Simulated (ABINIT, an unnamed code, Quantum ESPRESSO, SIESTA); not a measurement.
Code comparison for Cu3N (Pm-3m, 4 atoms in the cell)

Self-consistent single point.

```xyz
4
Lattice="3.7499 0.0000 0.0000 0.0000 3.7499 0.0000 0.0000 0.0000 3.7499" Properties=species:S:1:pos:R:3 pbc="T T T"
Cu     0.0000     0.0000     1.8749
Cu     1.8749     0.0000     0.0000
Cu     0.0000     1.8749     0.0000
N      0.0000     0.0000     0.0000
```

Shared settings, as the unnamed code writes them: kpoints.mp_grid.grid = 3 3 3; scf.occupations.method = fermi_dirac; scf.occupations.width = 0.01 Ry. Potentials and cutoffs stand in the table.

| code | model | pressure (GPa) | gap on the mesh (eV) | cutoff |
|---|---|---|---|---|
| unnamed code | PBE, default PAW files | 7.28 | 1.789 | default |
| Quantum ESPRESSO | PBE, SSSP 1.1.2 efficiency (PBE) pseudopotentials | 6.92 | 1.826 | 50 Ry |
| ABINIT | PBE, PAW (JTH v2.0 PBE PAW) | 7.39 | 1.797 | 60 Ry |
| SIESTA | GGA PBE, numerical atomic orbitals DZP, PseudoDojo PBE standard norm-conserving potentials (rewritten from UPF to PSML) | 8.82 | 1.768 | grid 300 Ry |

Gaps are read on the mesh. Another mesh or the band path gives a smaller gap, so these values are not converged in the mesh.

The spread over the programs that give each value: pressure within 1.90 GPa; gap on the mesh within 0.058 eV.

SIESTA uses small atom-centred bases, whose incompleteness enters pressures, forces and empty levels differently from a plane-wave cutoff. The unnamed code's pressure is given at a fixed set of plane waves, as the other plane-wave codes print theirs; with its correction for the finite basis it is 7.53 GPa (the shift of 0.25 GPa shows how far the cutoff is from converged). In the pressure, SIESTA (by 1.54) lies more than 1 GPa from the median of the plane-wave programs.

On the base mesh (6 6 6) the same programs gave: the unnamed code pressure 7.82 GPa; Quantum ESPRESSO pressure 7.37 GPa; ABINIT pressure 7.92 GPa; SIESTA pressure 9.32 GPa, gap on the mesh 0.174 eV.

The values differ from the base mesh's, so the mesh still matters here: the table compares the programs at equal settings.

The starting cell comes from a database of computed structures (which also holds hypothetical and non-ambient phases and stackings), without a prior relaxation at this level. Its lattice was rescaled by a random factor within 2.5 % of one.

Left out of this page: GPAW and Elk (not drawn, or without a comparable value); CP2K (on another mesh); FLEUR (with a known weakness of the program).

Keys are those of the unnamed code.
